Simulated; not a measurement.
Consider a 32-atom cell of (Ga,La)N started in the wurtzite structure, site fractions Ga 0.938, La 0.062, short-range order -0.07 in the first shell of the mixed sites (0 is random, a negative value favours unlike neighbours), space group P3m1 at the end, an ordered arrangement that its symmetry holds. Its start:

```
CELL_PARAMETERS angstrom
      6.53841     0.00000     0.00000
     -3.26921     5.66243     0.00000
      0.00000     0.00000    10.56733
ATOMIC_POSITIONS crystal
  Ga 0.16372 0.33628 0.99486
  Ga 0.16860 0.33140 0.49972
  Ga 0.16372 0.82745 0.99486
  Ga 0.16860 0.83720 0.49972
  Ga 0.67255 0.33628 0.99486
  Ga 0.66280 0.33140 0.49972
  La 0.66667 0.83333 0.00922
  Ga 0.66667 0.83333 0.50039
  Ga 0.33333 0.16667 0.24633
  Ga 0.33333 0.16667 0.74907
  Ga 0.32653 0.66327 0.26033
  Ga 0.32621 0.66310 0.74168
  Ga 0.83673 0.17347 0.26033
  Ga 0.83690 0.17379 0.74168
  Ga 0.83673 0.66327 0.26033
  Ga 0.83690 0.66310 0.74168
  N  0.16502 0.33498 0.18766
  N  0.16927 0.33073 0.68415
  N  0.16502 0.83004 0.18766
  N  0.16927 0.83854 0.68415
  N  0.66996 0.33498 0.18766
  N  0.66146 0.33073 0.68415
  N  0.66667 0.83333 0.22846
  N  0.66667 0.83333 0.68845
  N  0.33333 0.16667 0.43387
  N  0.33333 0.16667 0.93969
  N  0.32897 0.66448 0.44472
  N  0.30036 0.65018 0.92439
  N  0.83552 0.17103 0.44472
  N  0.84982 0.19964 0.92439
  N  0.83552 0.66448 0.44472
  N  0.84982 0.65018 0.92439
```

Level of theory: PBE (plane waves to 420 eV, PAW). Spin–orbit coupling is left out; PBE gaps are too small against experiment. Its k-point mesh 4×4×2, Fermi–Dirac width 0.01 eV.

Question: Predict the alloy's volume, bond lengths and gap.

Answer: 
* **volume per atom**: 12.32 Å³
* **Ga–N bonds**: 1.985 Å on average, from 1.931 to 2.045 (60)
* **La–N bonds**: 2.282 Å on average, from 2.266 to 2.330 (4)
* **structure type**: wurtzite's fourfold coordination is kept, with four N around each Ga and La
* **PBE gap over the mesh and listed points off it**: 1.04 eV
